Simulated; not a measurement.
This concerns the energy of configuration A over configuration B. The value is E(A) − E(B).

Cell A: a cell of 72 sites of SiO2 (quartz, P3₁21) with composition Si25O48, with 8 sites empty, 0 held by another element and 9 atoms off the sites; spin state with PBE: run without spin, k-point mesh 3×3×2.
```xyz
73
Lattice="10.0441 0.0000 0.0000 -5.0220 8.6984 0.0000 0.0000 0.0000 11.0205" Properties=species:S:1:pos:R:3 pbc="T T T"
Si     1.1599     2.4336     0.0362
Si     2.4782     0.2370     1.7401
Si    -1.1065     2.1459     3.6643
O      0.3464     1.7555     4.2612
O      0.6208     3.8344     0.6511
O     -1.0494     3.4386     2.6861
O      1.4714     1.4311     1.2807
O      2.9891     1.4749     4.5461
O      3.8980     0.8636     2.2684
Si     1.6116     1.9410     5.2409
Si     2.3851     0.0085     7.4235
Si     8.7297     2.0094     9.2367
O      0.0651     1.7479    10.0646
O      1.8696     3.5178     5.4995
O     -1.0984     3.0703     8.0289
O      1.4321     1.0652     6.6083
O      2.5095     2.7463    10.2043
O      3.2807     0.8235     8.5104
Si    -1.3983     6.6959     0.0302
Si    -0.1713     4.5386     1.8821
Si    -3.6605     6.7079     3.7141
O     -2.3199     6.2138     4.4954
O     -2.2020     8.0376     0.4458
O     -3.3045     8.0146     2.8272
O     -1.1762     5.6806     1.2899
O      0.2443     6.6868     4.9839
O      0.9209     5.1949     2.8944
Si    -1.2482     6.5703     5.6606
Si    -0.2670     4.4215     7.6282
Si     6.2786     6.3531     9.1827
O     -2.3614     5.9998     9.9328
O     -1.6123     7.9748     6.3932
O     -3.5788     7.6279     8.1865
O     -1.3076     5.3959     6.7864
O      0.0589     7.2099    10.5177
O      0.2327     5.1530     9.0330
Si     6.2684     2.2763     0.0503
Si     2.4067     8.6920     1.8698
Si     4.1695     1.8762     3.5209
O      5.5805     1.6303     4.2805
O      5.9488     3.5289     1.0292
O      4.1397     3.4190     2.9921
O      6.5075     0.9368     0.9297
O      7.9621     2.5177     4.9140
O      8.3785     0.8680     2.8473
Si     6.5858     1.9148     5.5301
Si     2.5054     8.3619     7.4781
Si     3.6728     2.2363     9.1994
O      5.0625     2.0416    10.0042
O      6.0304     2.9409     6.6520
O      3.8280     3.3905     8.0247
O      6.8446     0.5003     6.2720
O      7.6234     2.6267    10.2541
O      8.2242     0.5946     8.6143
Si     3.7252     6.4638     0.0721
Si     4.9680     4.4028     1.9867
Si     1.3309     6.5000     3.7690
O      2.8049     6.2839     4.4270
O      3.3985     7.7973     0.9396
O      1.3995     7.7778     2.7699
O      3.8833     5.1959     1.0765
O      5.2294     7.1775     4.7585
O      5.8796     5.4601     2.8072
Si     3.9873     6.4536     5.5486
Si     5.1034     4.1153     7.2598
Si     1.0547     6.4964     9.4443
O      2.4940     6.1243    10.0914
O      3.6554     7.4211     6.8152
O      1.3116     7.4960     8.1802
O      4.6114     5.0027     5.9953
O      5.0949     6.6962    10.2478
O      5.8913     5.0164     8.3427
Si     1.8247     4.7003     6.6384
```

Cell B: a supercell of 72 sites of SiO2 (quartz, P3₁21) with Si off the lattice sites (2 O at 1.97 Å and 2 Si at 2.43 Å); spin state with PBE: run without spin, k-point mesh 3×3×2.
```
CELL_PARAMETERS angstrom
     10.04408     0.00000     0.00000
     -5.02204     8.69843     0.00000
      0.00000     0.00000    11.02054
ATOMIC_POSITIONS crystal
  Si 0.26635 0.25393 0.01156
  Si 0.22672 0.99157 0.16885
  Si 0.99160 0.22675 0.33120
  O  0.10870 0.17859 0.39751
  O  0.29345 0.41300 0.06936
  O  0.08011 0.36223 0.23143
  O  0.17855 0.10867 0.10255
  O  0.41301 0.29338 0.43075
  O  0.36220 0.08011 0.26859
  Si 0.25395 0.26632 0.48853
  Si 0.25347 0.00196 0.66677
  Si 0.00199 0.25357 0.83335
  O  0.15424 0.23091 0.88404
  O  0.26422 0.42553 0.53075
  O  0.07041 0.40068 0.74380
  O  0.23097 0.15424 0.61604
  O  0.42559 0.26422 0.96939
  O  0.40042 0.07021 0.75650
  Si 0.26484 0.76106 0.00307
  Si 0.23690 0.49502 0.16915
  Si 0.99305 0.72881 0.33705
  O  0.11869 0.69277 0.39788
  O  0.28812 0.91534 0.06991
  O  0.07152 0.86163 0.23374
  O  0.20553 0.61985 0.10053
  O  0.41567 0.79400 0.43313
  O  0.36922 0.57455 0.27197
  Si 0.25442 0.75238 0.50014
  Si 0.24049 0.49068 0.66898
  Si 0.01168 0.74918 0.83298
  O  0.13609 0.71397 0.89733
  O  0.27564 0.91673 0.55150
  O  0.09562 0.89679 0.74090
  O  0.21157 0.62919 0.60687
  O  0.42804 0.79710 0.94481
  O  0.38443 0.60705 0.76049
  Si 0.75239 0.25446 0.00001
  Si 0.72875 0.99305 0.16305
  Si 0.49500 0.23689 0.33088
  O  0.61987 0.20551 0.39944
  O  0.79399 0.41568 0.06702
  O  0.57451 0.36927 0.22811
  O  0.69266 0.11866 0.10221
  O  0.91533 0.28816 0.43011
  O  0.86164 0.07156 0.26631
  Si 0.76103 0.26487 0.49693
  Si 0.74925 0.01181 0.66702
  Si 0.49066 0.24040 0.83116
  O  0.62933 0.21172 0.89317
  O  0.79702 0.42804 0.55523
  O  0.60670 0.38431 0.73942
  O  0.71393 0.13614 0.60268
  O  0.91674 0.27565 0.94865
  O  0.89689 0.09585 0.75906
  Si 0.76229 0.75957 0.99862
  Si 0.73575 0.49548 0.16579
  Si 0.49543 0.73576 0.33434
  O  0.62531 0.70893 0.39950
  O  0.78927 0.91782 0.06129
  O  0.57161 0.86317 0.22700
  O  0.70894 0.62534 0.10058
  O  0.91785 0.78936 0.43878
  O  0.86312 0.57164 0.27314
  Si 0.75957 0.76233 0.50144
  Si 0.75219 0.50904 0.66384
  Si 0.50913 0.75234 0.83622
  O  0.62874 0.70536 0.89612
  O  0.79214 0.92230 0.56478
  O  0.59967 0.89730 0.74530
  O  0.70545 0.62883 0.60396
  O  0.92224 0.79217 0.93523
  O  0.89704 0.59944 0.75491
  Si 0.30445 0.30445 0.75002
```

All numbers come from an electronic-structure code, plane waves with PAW, the program's default PAW set, cutoff 420 eV, 500 eV for r2SCAN. The structures are at rest with PBE, within the held lattices; other levels are single points on them. HSE06 runs on coarser k-point meshes, mended by the PBE difference between the two meshes. Neutral cells; Fermi-Dirac smearing of at most 0.05 eV in the solids, energies taken to zero width. The lattices are those relaxed with PBE, so at other levels the solids can be strained, which adds to the spread. Larger cells are relaxed from a start prepared with the learned potential CHGNet, on a coarser mesh till forces fall under 0.03 eV/Å, which some starts already meet. A dispersion term (D3(BJ), or D4 for r2SCAN) was computed beside these levels and is taken off wherever the name lacks it. The PAW files were made for PBE and serve at the other functionals too. Space groups of crystals are read within 0.01 Å. Static lattices, no vibrational contributions. The structures are the rest points that the relaxations reached, not proven lowest. Values are for these cell sizes. Cell B has symmetry C2 within 0.02 Å and got no random move, so less symmetric positions, which may lie lower, weren't tried.

**Question.** What value does HSE06 give?

**Answer.** -1.32 eV for A less B, so A lies lower.

**Question.** List the value at the remaining levels and say how far they part.

**Answer.** 
```
Functional  value (eV)  less HSE06
----------  ----------  ----------
PBE              -1.00        0.32
r2SCAN           -1.40       -0.08
```

The levels shown span 0.40 eV, from r2SCAN (-1.40) to PBE (-1.00).
